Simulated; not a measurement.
Ti: response to strain

Base system: Ti in the hcp (Mg type) structure (space group P6_3/mmc, No. 194; a = 2.9395 Å, c = 4.6539 Å; relaxed with 0.1 eV smearing). Axes: x lies along a and z along c of the hexagonal cell.

Strains are applied to the cell and any free atomic positions relax; under biaxial strain the out-of-plane vector relaxes too.

Level of theory: PBE/PAW, no SOC, earlier PAW set.

Notes on the quantities. pressure: mean of the normal stresses, compression positive.

```tsv
change	pressure	shortest interatomic distance	space group
base	0.0 GPa	2.880 Å	P6_3/mmc (No. 194)
biaxial strain −0.64 %, plane normal [001], relaxed out of plane	?	?	P6_3/mmc (No. 194)
uniaxial strain ε_xx = −0.43 %	0.5 GPa	2.874 Å	Cmcm (No. 63)
uniaxial strain ε_xx = +5.62 %	-5.5 GPa	2.895 Å	Cmcm (No. 63)
```

What belongs in the blanks?


- biaxial strain −0.64 %, plane normal [001], relaxed out of plane, pressure: 0.8 GPa
- biaxial strain −0.64 %, plane normal [001], relaxed out of plane, shortest interatomic distance: 2.884 Å

No phonon test of stability was made. The final runs are not spin-polarised.
